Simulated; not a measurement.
KTaO₃ under load (space group Pm-3m), PBEsol with spin-orbit coupling, rigid bands run with an electronic-structure code. Condition of this run: hydrostatic pressure 2 GPa (the target of the relaxation). Band gap 2.02 eV, N_c = 1.61e19 cm⁻³ and N_v = 4.15e20 cm⁻³ at 300 K, conductivity masses of 0.447 mₑ (electrons) and 2.02 mₑ (holes). Take k_BT = 0.02585 eV.

### Question
What thermal injection velocity √(2k_BT/πm) limits a ballistic channel?

### Answer
8.05e6 cm/s for electrons and 3.79e6 cm/s for holes, a ratio of √(m_h/m_e) = 2.13, for dilute carriers.

### Question
What built-in voltage has an abrupt junction with N_A = 1e17 and N_D = 1e17 cm⁻³, all dopants ionised?

### Answer
V_bi = E_g/e − (k_BT/e) ln(N_c N_v/(N_A N_D)) = 2.02 − 0.02585 × 13.41 = 1.67 V, for the computed gap.

### Question
Find the intrinsic carrier density and the intrinsic Fermi level.

### Answer
n_i = √(N_c N_v) exp(−E_g/2k_BT) = 8.17e19 × exp(−39.07) = 8.8e2 cm⁻³. The level lies (k_BT/2) ln(N_v/N_c) = 42 meV from mid-gap (positive towards the conduction band). Each 0.1 eV added to the gap lowers n_i by a factor of 6.9.

Rigid bands with the computed gap; masses take one relaxation time for all states.
